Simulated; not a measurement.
**GaP (Imm2): band-edge transport data**

Here is the system:

```yaml
crystal:
  lattice:
    - [0.01023, 2.72931, 2.71065]
    - [2.72931, 0.01023, 2.71065]
    - [2.73953, 2.73953, 0.00000]
  atoms:
    - { symbol: Ga, position: [0.00053, 0.00053, 0.99947] }
    - { symbol: P, position: [0.24947, 0.24947, 0.25053] }
```

All values below come from PBEsol with spin-orbit coupling, rigid bands (plane waves, PAW). Condition of this run: uniaxial stress along [110] of -1 GPa (compression positive) (the target of the relaxation). How the cell was made: cell and atoms relaxed with PBEsol, then loaded as said.

| Quantity | Result |
|---|---|
| band gap | 1.37 eV |
| electron conductivity mass (300 K, dilute) | 0.26 (x), 0.26 (y), 0.92 (z) mₑ |
| hole conductivity mass (300 K, dilute) | 0.47 (x), 0.47 (y), 0.45 (z) mₑ |
| effective density of states N_c (300 K) | 1.6e19 cm⁻³ |
| effective density of states N_v (300 K) | 1.3e19 cm⁻³ |
| density-of-states mass, electrons | 0.74 mₑ |
| density-of-states mass, holes | 0.64 mₑ |
| Seebeck coefficient, n-type 1e19 cm⁻³, 300 K (mean over x, y and z; -281 μV/K along x and y) | -310 μV/K |
| Seebeck coefficient, p-type 1e19 cm⁻³, 300 K (mean over x, y and z) | 308 μV/K |
| best p-type power factor at 300 K for τ = 10 fs (best axis; densities from 1e16 to 1e21 cm⁻³ tried, whether or not they can be reached) | 14.6 μW/(cm·K²) at 3e20 cm⁻³ |

The masses along x, y and z come from the diagonal of the conductivity tensor. Under this stress x and y are not principal axes: the tensor has a sizeable xy term, so the masses along [110] and [1-10] differ clearly, for electrons and holes alike, though those along x and y are equal.

Rigid bands; masses and Seebeck coefficients take one relaxation time τ for all states and one kind of carrier; polarons and phonon drag are left out.
